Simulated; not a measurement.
**Response to strain in InAs**

Start from InAs in the zinc blende structure (space group F-43m, No. 216).

```
InAs
1.0
    0.00000     3.09316     3.09316
    3.09316     0.00000     3.09316
    3.09316     3.09316     0.00000
As In
1 1
Direct
  0.75000   0.75000   0.75000
  0.00000   0.00000   0.00000
```

Cartesian axes are those of the cell as printed.

Strains are applied to the cell and any free atomic positions relax; under stress the whole cell relaxes.

Computed with PBE (PAW; 420 eV plane waves; no spin-orbit coupling).

Notes on the quantities. energy relative to the base: free energy F.

| variant | pressure | space group | energy relative to the base | shortest interatomic distance |
|---|---|---|---|---|
| base | 0.0 GPa | F-43m (No. 216) | 0 meV/atom | 2.679 Å |
| isotropic strain −1.49 % | 2.4 GPa | F-43m (No. 216) | +9.6 meV/atom | 2.639 Å |
| isotropic strain +1.87 % | -2.4 GPa | F-43m (No. 216) | +13 meV/atom | 2.729 Å |
| uniaxial strain ε_zz = +5.50 % | -2.3 GPa | I-4m2 (No. 119) | +19 meV/atom | 2.729 Å |
| uniaxial stress, 0.5 GPa tension along z | – | I-4m2 (No. 119) | +0.5 meV/atom | 2.682 Å |

A case with no gap was solved on a k-mesh chosen for an insulator, which is coarse for it. Stability under load was not tested beyond the relaxation. The final runs are not spin-polarised.
